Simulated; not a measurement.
The reference is TiC in the rock salt structure (space group Fm-3m, No. 225; a = 4.328 Å; relaxed with 0.1 eV smearing). Axes: x, y, z lie along the cube axes.

Calculations: r2SCAN, spin-orbit coupling left out.

Strains are applied to the cell and any free atomic positions relax; under biaxial strain the out-of-plane vector relaxes too.

One change was made to it. Results:

```json
[
 {"quantity": "pressure (mean of the normal stresses, compression positive)", "base": "0.0 GPa", "after": "2.0 GPa"}
]
```

Which change produced these results?
A) biaxial strain −1.50 %, plane normal [001], relaxed out of plane
B) biaxial strain −0.50 %, plane normal [001], relaxed out of plane
C) biaxial strain −1.00 %, plane normal [001], relaxed out of plane

B, biaxial strain −0.50 %, plane normal [001], relaxed out of plane. For comparison, the pressure in the other runs: biaxial strain −1.50 %, plane normal [001], relaxed out of plane gives 6.5 GPa; biaxial strain −1.00 %, plane normal [001], relaxed out of plane gives 4.2 GPa.

Whether these cells are dynamically stable was not tested. The final runs are not spin-polarised.
